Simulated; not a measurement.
Base system: a 16-atom supercell of ZnCu2SnSe4 (space group I-4, No. 82) at its relaxed geometry.

```yaml
crystal:
  lattice:
    - [-5.76365, 5.76365, 0.00000]
    - [2.88182, 2.88182, 5.76298]
    - [2.88182, 2.88182, -5.76298]
  atoms:
    - { symbol: Cu, position: [0.00000, 0.00000, 0.00000] }
    - { symbol: Cu, position: [0.50000, 0.50000, 0.50000] }
    - { symbol: Cu, position: [0.25000, 0.50000, 0.00000] }
    - { symbol: Cu, position: [0.75000, 0.00000, 0.50000] }
    - { symbol: Zn, position: [0.75000, 0.50000, 0.00000] }
    - { symbol: Zn, position: [0.25000, 0.00000, 0.50000] }
    - { symbol: Sn, position: [0.00000, 0.50000, 0.50000] }
    - { symbol: Sn, position: [0.50000, 0.00000, 0.00000] }
    - { symbol: Se, position: [0.00465, 0.63409, 0.89454] }
    - { symbol: Se, position: [0.50465, 0.13409, 0.39454] }
    - { symbol: Se, position: [0.99535, 0.10546, 0.36591] }
    - { symbol: Se, position: [0.49535, 0.60546, 0.86591] }
    - { symbol: Se, position: [0.73568, 0.63487, 0.37442] }
    - { symbol: Se, position: [0.23568, 0.13487, 0.87442] }
    - { symbol: Se, position: [0.26432, 0.62558, 0.36513] }
    - { symbol: Se, position: [0.76432, 0.12558, 0.86513] }
```

Calculations: PBE (PAW, without spin-orbit coupling).

For the base:

The pressure is 0.0 GPa and the mean distance from the defect site to its nearest host atoms is 4.72 bohr.

One thing is altered: one Zn atom is replaced by Ni, atoms relaxed at fixed cell, starting from a slightly rattled geometry.

Task: How does this affect the pressure, largest displacement of a host atom from its site in the perfect cell and mean distance from the defect site to its nearest host atoms?

Result: The pressure goes from zero to -1.4 GPa; the largest displacement of a host atom from its site in the perfect cell is 0.14 Å; the mean distance from the defect site to its nearest host atoms decreases by 0.23 bohr, from 4.72 bohr to 4.49 bohr.

Other magnetic orders, which the real material may have, were not ruled out. In so small a cell the defect repeats every few ångströms: this is an ordered compound, not a dilute defect. The mesh was chosen for an insulator and is coarse for the gapless case. Spin-polarised in the final run: Ni on a Zn site; the other runs are not. Gaps under 0.05 eV, about the width of the smearing, are given as zero. The defect cell is spin-polarised and ends with 0.8 μB, a fractional moment that hangs on the mesh and smearing.
